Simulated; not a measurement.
Base system: MgO in the rock salt structure (space group Fm-3m, No. 225; a = 4.204 Å).

Method: DFT with r2SCAN, PAW potentials and a 500 eV plane-wave cutoff, no spin-orbit coupling.

For the base:

The valley order is Γ 5.68 eV. The width of the top valence band is 1.78 eV and the electron mass comes out as 0.36 mₑ (at Γ). The lattice parameter a comes out as 4.204 Å.

Modification: a hydrostatic pressure of 100 GPa.

### Question
How does this affect the valley order?

### Answer
The valley order (the lowest conduction-band minima on the path, energy above the VBM, named in the base's zone) becomes Γ 9.58 eV; X along ⟨100⟩ 10.27 eV (base: Γ 5.68 eV).

### Question
Estimate the effect on the width of the top valence band.

### Answer
The width of the top valence band rises by 0.71 eV, from 1.78 eV to 2.49 eV.

### Question
What happens to the electron mass?

### Answer
The electron mass goes from 0.36 mₑ (at Γ) to 0.47 mₑ (at Γ).

### Question
Predict the new lattice parameter a.

### Answer
The lattice parameter a decreases by 0.419 Å to 3.785 Å.

The levels and masses belong to the bands next to the band gap. Load acts through the strain it causes; cell and atoms are relaxed under it. Masses are band curvatures over ±0.01 Å⁻¹ around the edge. No phonon test of stability was made. No other phases were tried under pressure.
